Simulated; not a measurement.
Start from FeB$_{4}$ (space group Pnnm, No. 58).

```
CELL_PARAMETERS angstrom
      4.46513     0.00000     0.00000
      0.00000     5.26065     0.00000
      0.00000     0.00000     2.98871
ATOMIC_POSITIONS crystal
  Fe 0.50000 0.00000 0.00000
  Fe 0.00000 0.50000 0.50000
  B  0.16169 0.87350 0.50000
  B  0.83831 0.12650 0.50000
  B  0.66169 0.62650 0.00000
  B  0.33831 0.37350 0.00000
  B  0.74957 0.81250 0.50000
  B  0.25043 0.18750 0.50000
  B  0.24957 0.68750 0.00000
  B  0.75043 0.31250 0.00000
```

Calculations: PBEsol (PAW, no SOC).

One change was made to it. Results:

| quantity | base | after |
|---|---|---|
| shortest interatomic distance | 1.699 Å | 1.687 Å |
| density | 4.69 g/cm³ | 4.85 g/cm³ |
| band gap | zero | zero |

Which of these changes matches the shifts?
A. P = 10 GPa
B. P = −2 GPa
C. P = 0.7 GPa
D. P = 1.5 GPa

A, P = 10 GPa. For comparison, the shortest interatomic distance in the other runs: P = 1.5 GPa gives 1.697 Å; P = 0.7 GPa gives 1.698 Å; P = −2 GPa gives 1.701 Å.

The k-mesh was thinned below the usual density for a cell of low symmetry. Each relaxation kept the symmetry of its starting cell; stability was not tested. In one run the seeded moments were lost during the SCF. No spin polarisation for FeB4.
